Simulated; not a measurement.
The complex Cu vacancy + Cu vacancy in fcc Cu (the Cu site; Cu 2.57 Å away) and its isolated parts, neutral cells.

Calculation: PBE, PAW (plane waves to 420 eV). Set-up: 32-site cell; 6×6×6 shifted k-points; no Hubbard U; energies good to tenths of an eV; the relaxation kept the symmetry of the starting site.

```json
[
 {"defect": "Cu vacancy", "charge": "0", "E_f, elements as references (eV)": "1.11"},
 {"defect": "Cu vacancy", "charge": "0", "E_f, elements as references (eV)": "1.11"}
]
```

**Question.** Is the complex bound, and by how much?

**Answer.** The complex has E_f = 2.16 eV: 1.11 + 1.11 − (2.16) = 0.06 eV, within the error of this cell, so no clear binding.
